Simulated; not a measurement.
# Thickness series in Al

Consider Al in the fcc (Cu type) structure (space group Fm-3m, No. 225; a = 4.040 Å). Axes: x, y, z lie along the cube axes.

Free-standing slabs normal to [111] with 15 Å of vacuum; in-plane cell held at bulk.

Level of theory: PBE (PAW; 420 eV plane waves; spin-orbit coupling left out).

Notes on the quantities. excess energy per area of both faces: slab less bulk energy over the cell's area: twice a surface energy (uncertain by up to 0.2 J/m²); layer's space group: with vacuum.

```tsv
variant	excess energy per area of both faces	layer's space group	thickness between the outermost nuclei
1 layer	1.80 J/m²	P6/mmm (No. 191)	–
2 layers	1.61 J/m²	P-3m1 (No. 164)	2.41 Å
3 layers	1.6 J/m²	P-3m1 (No. 164)	4.67 Å
4 layers	1.7 J/m²	P-3m1 (No. 164)	7.05 Å
5 layers	1.7 J/m²	P-3m1 (No. 164)	9.47 Å
6 layers	1.7 J/m²	P-3m1 (No. 164)	11.74 Å
7 layers	1.7 J/m²	P-3m1 (No. 164)	14.01 Å
```

Slab and bulk use different k-meshes, which limits the precision of the excess energy. Each relaxation kept the symmetry of its starting cell; stability was not tested.
